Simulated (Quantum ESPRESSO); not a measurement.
**Quick settings and what they miss: a (001) slab of Ir (cut from a parent of space group no. 225; 4 atoms in the cell)**

Self-consistent single point.

```xyz
4
Lattice="2.7415 0.0000 0.0000 -2.7415 2.7415 0.0000 0.0000 0.0000 17.7809" Properties=species:S:1:pos:R:3 pbc="T T T"
Ir     0.0000     0.0000     7.9269
Ir    -1.3707     1.3707     6.0000
Ir     0.0000     0.0000    11.7809
Ir    -1.3707     1.3707     9.8540
```

Level of theory: revPBE, PSlibrary ultrasoft (PBE) pseudopotentials (plane waves; Quantum ESPRESSO).

Base settings: ecutwfc = 35 Ry; ecutrho = 350 Ry; occupations = smearing; smearing = marzari-vanderbilt; degauss = 0.0073499 Ry; input_dft = revpbe; potentials = {Ir: Ir.pbe-n-rrkjus_psl.1.0.0.UPF}; K_POINTS = automatic 11 11 1 0 0 0; conv_thr = 1e-10 Ry; mixing_beta = 0.5.

Tight run (finer mesh or higher cutoff; not a proven limit): ecutwfc: 35 Ry → 49 Ry; ecutrho: 350 Ry → 490 Ry; conv_thr: 1e-10 Ry → 7.3e-11 Ry; K_POINTS: automatic 11 11 1 0 0 0 → automatic 15 15 1 0 0 0. It gave Fermi level (on the code's own zero) 5.08 eV; pressure averaged over the cell with its vacuum -4.17 GPa; largest force (vector length) 0.847 eV/Å.

Quick runs, as changes from the base:
- A: the base itself
- B: ecutwfc: 35 Ry → 17.5 Ry; ecutrho: 350 Ry → 175 Ry; degauss: 0.0073499 Ry → 0.019992 Ry; K_POINTS: automatic 11 11 1 0 0 0 → automatic 4 4 1 0 0 0
- C: ecutwfc: 35 Ry → 17.5 Ry; ecutrho: 350 Ry → 175 Ry; K_POINTS: automatic 11 11 1 0 0 0 → automatic 2 2 1 0 0 0
- D: ecutwfc: 35 Ry → 24 Ry; ecutrho: 350 Ry → 240 Ry; conv_thr: 1e-10 Ry → 7.3e-05 Ry; K_POINTS: automatic 11 11 1 0 0 0 → automatic 8 8 1 0 0 0
- E: ecutwfc: 35 Ry → 28 Ry; ecutrho: 350 Ry → 280 Ry; conv_thr: 1e-10 Ry → 7.3e-06 Ry; K_POINTS: automatic 11 11 1 0 0 0 → automatic 6 6 1 0 0 0
- F: ecutwfc: 35 Ry → 24 Ry; ecutrho: 350 Ry → 240 Ry; K_POINTS: automatic 11 11 1 0 0 0 → automatic 4 4 1 0 0 0

Energies are extrapolated to zero smearing width, which holds to low order in the width alone (under cold and Methfessel-Paxton smearing the free energy itself is taken).

The count of work is k-points × plane waves × bands × iterations; it is no time. 

The starting cell comes from a database of computed structures (which also holds hypothetical and non-ambient phases and stackings), without a prior relaxation at this level. The slab is cut from that crystal, and its faces are unrelaxed. Its lattice was rescaled in the plane by a random factor within 2.5 % of one. Spin polarisation is off.

```tsv
run	energy less tight (meV/atom)	largest miss in a force vector (eV/Å)	count of work / tight
A	44.9	0.020	0.40
B	4744.3	1.611	0.021
C	5901.7	2.483	0.014
D	292.4	0.081	0.047
E	77.2	0.445	0.052
F	118.3	0.704	0.033
```

Among the runs at the tight run's level, the energy misses run from 44.9 to 5901.7 meV/atom.
